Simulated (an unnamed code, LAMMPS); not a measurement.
Ge sphere of 99 atoms, radius 0.80 nm, coherent in Si, 6x6x6 cubic cells at the host's lattice parameter

Cell 32.82 × 32.82 × 32.82 Å, Si1629Ge99, 1728 atoms. Prepared with Tersoff's 1989 multicomponent potential (SiCGe.tersoff) (LAMMPS): minimisation. 

That structure was relaxed on with PBE, support functions at accuracy medium on the grid of 370 eV in the unnamed code. Basis: localised support functions (accuracy medium) on a full density matrix. k-points: zone centre alone; occupations: Fermi-Dirac, 0.010 eV; spin polarisation not allowed. No spin-orbit coupling.

Question: What does DFT change in the classical structure?

Answer: The energy falls by 0.7 meV an atom over 3 steps; atoms move by 0.007 Å root mean square, 0.02 Å at most.
| quantity | classical minimum | after DFT steps |
|---|---|---|
| 4-fold atoms (%) | 100.0 | 100.0 |
| spread of bond angles (°) | 0.6 | 0.7 |
